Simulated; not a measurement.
BaSnO3, pressure series

Base system: BaSnO₃ in the cubic perovskite structure (space group Pm-3m, No. 221; a = 4.131 Å).

Cell and atoms are relaxed at each pressure.

The values are results of r2SCAN, no SOC, not measurements.

| variant | band gap | lattice parameter a |
|---|---|---|
| base | 1.56 eV | 4.131 Å |
| pressure −2 GPa | … | 4.149 Å |
| pressure −1 GPa | 1.48 eV | 4.140 Å |
| pressure 0.3 GPa | 1.59 eV | 4.129 Å |
| pressure 0.7 GPa | 1.62 eV | 4.125 Å |
| pressure 1.5 GPa | 1.69 eV | 4.119 Å |
| pressure 3 GPa | 1.80 eV | 4.106 Å |
| pressure 5 GPa | 1.95 eV | … |
| pressure 7.5 GPa | 2.14 eV | 4.073 Å |
| pressure 10 GPa | 2.31 eV | 4.056 Å |

Problem. What belongs in the blanks?

Solution. 
- pressure −2 GPa, band gap: 1.40 eV
- pressure 5 GPa, lattice parameter a: 4.091 Å

Load acts through the strain it causes; cell and atoms are relaxed under it. No phonon test of stability was made. No other phases were tried under pressure.
